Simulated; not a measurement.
# A computed series for WS2: pressure series

Take WS2 in the 2H-MoS2 type structure (space group P6_3/mmc, No. 194; a = 3.115 Å, c = 11.773 Å; layered, stacked along the Cartesian z axis) as the base.

Cell and atoms are relaxed at each pressure.

The values are results of PBEsol-D3(BJ), no SOC, earlier PAW set, not measurements.

```csv
case,width of the top valence band,band gap,lattice parameter a,hole mass
base,2.05 eV,0.66 eV,3.115 Å,"0.96 mₑ along c, 0.46 mₑ across (at Γ)"
pressure −2 GPa,1.96 eV,0.81 eV,3.132 Å,"0.86 mₑ along c, 0.54 mₑ across (at Γ)"
pressure −1 GPa,2.01 eV,0.72 eV,3.123 Å,"0.91 mₑ along c, 0.49 mₑ across (at Γ)"
pressure 0.9 GPa,2.09 eV,0.60 eV,3.108 Å,"0.99 mₑ along c, 0.43 mₑ across (at Γ)"
pressure 2.1 GPa,2.13 eV,0.54 eV,___,"1.0 mₑ along c, 0.41 mₑ across (at Γ)"
pressure 4.5 GPa,2.20 eV,0.43 eV,3.082 Å,"1.1 mₑ along c, 0.37 mₑ across (at Γ)"
pressure 9 GPa,2.30 eV,0.26 eV,3.053 Å,"1.3 mₑ along c, 0.31 mₑ across (at Γ)"
pressure 15 GPa,___,0.07 eV,3.020 Å,"1.5 mₑ along c, 0.26 mₑ across (at Γ)"
pressure 22.5 GPa,–,zero,2.982 Å,–
pressure 30 GPa,–,zero,2.949 Å,–
```

Question: Fill in the withheld entries from the trend.

Answer: 
- pressure 2.1 GPa, lattice parameter a: 3.099 Å
- pressure 15 GPa, width of the top valence band: 2.42 eV

The mesh was chosen for an insulator and is coarse for the gapless case. Spin-orbit coupling, missing from the scalar runs, can matter with W. Load acts through the strain it causes; cell and atoms are relaxed under it. Effective masses come from finite differences of ±0.01 Å⁻¹. Whether these cells are dynamically stable was not tested. No other phases were tried under pressure. All final runs are without spin polarisation. The zero or small gap of WS2 under pressure 9 GPa, WS2 under pressure 15 GPa, WS2 under pressure 22.5 GPa and WS2 under pressure 30 GPa can change with the level of theory.
